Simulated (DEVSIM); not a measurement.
System: abrupt In0.49Ga0.51P n-p junction, at 300 K.

```tsv
layer (left to right)	material	thickness (μm)	Nd (cm⁻³)	Na (cm⁻³)	τn (s)	τp (s)
1	In0.49Ga0.51P	4.30	1.5e16	-	1e-9	1e-9
2	In0.49Ga0.51P	150	-	5.7e15	3e-9	1e-9
```

Left contact: ohmic. Right contact: ohmic. Voltage is applied to the left contact. Recombination: SRH at mid-gap, radiative, Auger. Mobility is μmin + (μ − μmin)/(1 + (N/Nref)^α).

The device is made up for the run: typed textbook-type constants, with dimensions and the other settings drawn at random. Values at 300 K.

```
parameter      In0.49Ga0.51P
-------------  -------------
gap (eV)                1.89
affinity (eV)              4
permittivity            11.8
Nc (cm⁻³)               9e17
Nv (cm⁻³)             1.3e19
μn (cm²/Vs)             1500
μp (cm²/Vs)               80
μn,min                   400
μp,min                    15
Nref,n                  2e16
Nref,p                1.5e17
αn                       0.7
αp                       0.8
B (cm³/s)              1e-10
Cn (cm⁶/s)             3e-30
Cp (cm⁶/s)             3e-30
```

Model (solved in DEVSIM): 1D drift-diffusion, Boltzmann statistics, complete ionisation; no tunnelling, impact ionisation, image-force lowering or self-heating.

Task: Tabulate band edges, carrier densities and field at -1.3 V on the left contact.

Result: Energies count from the Fermi level of the right contact; mesh points crowd at the junctions.

```tsv
x (μm)	Ec (eV)	Ev (eV)	n (cm⁻³)	p (cm⁻³)	field (V/cm)
0.000	1.406	-0.484	1.5e16	< 1e2	≈ 0
0.04791	1.406	-0.484	1.5e16	980000	≈ 0
0.1904	1.406	-0.484	1.5e16	4000000	≈ 0
0.6139	1.406	-0.484	1.5e16	1.7e7	≈ 0
2.547	1.406	-0.484	1.5e16	1.7e9	≈ 0
3.727	1.406	-0.484	1.5e16	2.6e10	≈ 0
4.123	1.407	-0.483	1.5e16	6.8e10	250
4.277	1.463	-0.427	1.6e15	7.6e11	13000
4.312	1.517	-0.373	2.0e14	6.3e12	16000
4.385	1.612	-0.278	5.2e12	2.5e14	9900
4.603	1.691	-0.199	2.4e11	5.2e15	440
5.640	1.693	-0.197	1.5e11	5.7e15	≈ 0
8.382	1.693	-0.197	6.2e10	5.7e15	≈ 0
16.64	1.693	-0.197	4.0e9	5.7e15	≈ 0
57.98	1.692	-0.198	5100	5.7e15	≈ 0
118.3	1.691	-0.199	< 1e2	5.7e15	≈ 0
142.4	1.690	-0.200	< 1e2	5.7e15	≈ 0
150.3	1.690	-0.200	< 1e2	5.7e15	≈ 0
153.4	1.690	-0.200	< 1e2	5.7e15	≈ 0
154.0	1.690	-0.200	< 1e2	5.7e15	≈ 0
154.2	1.690	-0.200	< 1e2	5.7e15	≈ 0
154.3	1.690	-0.200	< 1e2	5.7e15	≈ 0
```
